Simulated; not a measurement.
Consider ZnS in the wurtzite structure (space group P6_3mc, No. 186).

```yaml
crystal:
  lattice:
    - [3.78216, 0.00000, 0.00000]
    - [-1.89108, 3.27544, 0.00000]
    - [0.00000, 0.00000, 6.20766]
  atoms:
    - { symbol: Zn, position: [0.66667, 0.33333, 0.99968] }
    - { symbol: Zn, position: [0.33333, 0.66667, 0.49968] }
    - { symbol: S, position: [0.66667, 0.33333, 0.62552] }
    - { symbol: S, position: [0.33333, 0.66667, 0.12552] }
```

Level of theory: Kohn–Sham DFT with the PBEsol functional, run with PAW and 420 eV plane waves, no spin polarisation (magnetic order was not tried), no spin-orbit coupling.

One change was made to it. Results:

```csv
quantity,base,after
band gap (uncertain after the change: the edges found there look like a band crossing or inverted bands),2.15 eV,under 0.05 eV
smallest direct gap,2.15 eV,0.14 eV
lattice parameter a,378.2 pm,347.5 pm
gap character,direct at Γ,"indirect, K–Γ (75 % along) → M–K (71 % along)"
```

What was done to the base?
A) Zn → Ga
B) Zn → Ag
C) Zn → Zr

C, Zn → Zr. For comparison, the band gap in the other runs: Zn → Ag gives zero; Zn → Ga gives zero.

Swap products start from the parent's structure and symmetry; they can be hypothetical, and stability was not tested. ZrS and GaS changed shape or symmetry markedly on relaxing and may have left the parent's structure type. Whether a small gap is open or closed can change with the level of theory.
